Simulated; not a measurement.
Cubic perovskite PbTiO₃ (cubic high-temperature phase) was calculated with LDA (plane waves, PAW).

The input as run:

Input:
```yaml
crystal:
  lattice:
    - [3.8839878478, 0.0, 0.0]
    - [0.0, 3.8839878478, 0.0]
    - [0.0, 0.0, 3.8839878478]
  atoms:
    - { symbol: Ti, position: [0.5, 0.5, 0.5] }
    - { symbol: Pb, position: [0.0, 0.0, 0.0] }
    - { symbol: O, position: [0.5, 0.0, 0.5] }
    - { symbol: O, position: [0.0, 0.5, 0.5] }
    - { symbol: O, position: [0.5, 0.5, 0.0] }
basis:
  ecutwfc: 520
  ecutrho_ratio: 4
  xc_grid: 2
kpoints:
  mp_grid: { grid: [8, 8, 8] }
hamiltonian:
  xc: lda
  dispersion: none
  pseudopotentials: { kind: paw }
scf:
  occupations: { method: fermi_dirac, width: 0.01 }
  convergence: { dr2_threshold: 0.0000000005 }
output:
  forces: true
  stress: true
  eigenvalues: true
```

Output (set-up and result lines):

```
Crystal: 5 atoms, lattice volume = 58.591 Å³
Basis set: ecut = 520 eV, 1575 PW (Γ), exchange–correlation on 60×60×60 points (8 copies of the dense FFT grid, shifted against one another)
Bands: 27, of which v1, the nominal top of the filled ones, is band 22 counted from 1 (21 counted from 0)
Symmetry: 48 space group operations
Space group: Pm-3m (ITA 221), of the structure as read, at distance tolerance 3.9e-5 Å
k-points: 35 of 512
Functional: x = slater, c = lda
SCF iter   1: F=—  HF=-15722.851868 eV  |F-HF|=—  |Δ(HF+E_count)|=         —  Δρ=1.99e-2  dr2=2.23e-1
SCF iter   2: F=—  HF=-15722.809739 eV  |F-HF|=—  |Δ(HF+E_count)|=   4.21e-2  Δρ=6.52e-3  dr2=2.75e-2
  ...
SCF iter   6: F=—  HF=-15722.803659 eV  |F-HF|=—  |Δ(HF+E_count)|=   2.30e-6  Δρ=4.11e-6  dr2=5.54e-9
SCF iter   7: F=-15722.803659 eV  HF=-15722.803659 eV  |F-HF|=9.09e-11  |Δ(HF+E_count)|=  7.77e-10  Δρ=9.24e-7  dr2=3.18e-10
SCF 1 converged in 7 iterations: F = -15722.803659 eV  dr2 = 3.18e-10
SCF converged after 7 iterations
Free energy (F): -15722.803659 eV
Internal energy: -15722.803659 eV  (E = F + TS)
E sigma→0 (E₀):  -15722.803659 eV
Fermi energy:    12.014386 eV
--- Forces (eV/Å), atoms counted from 1 ---
  atom   1  Ti     0.00000000    -0.00000000    -0.00000000
  atom   2  Pb    -0.00000000     0.00000000     0.00000000
  atom   3  O      0.00000000    -0.00000000     0.00000000
  atom   4  O      0.00000000     0.00000000     0.00000000
  atom   5  O      0.00000000     0.00000000    -0.00000000
--- Stress (GPa, compression-positive) ---
        0.017098      -0.000000       0.000000
       -0.000000       0.017098      -0.000000
        0.000000       0.000000       0.017098
  P = ⅓ Tr σ = 0.0171 GPa (0.171 kbar)
```

The PAW data were made under PBE.

Note: held by symmetry at 0 K, a high-temperature phase can be a saddle point.

The program is a first-principles code.
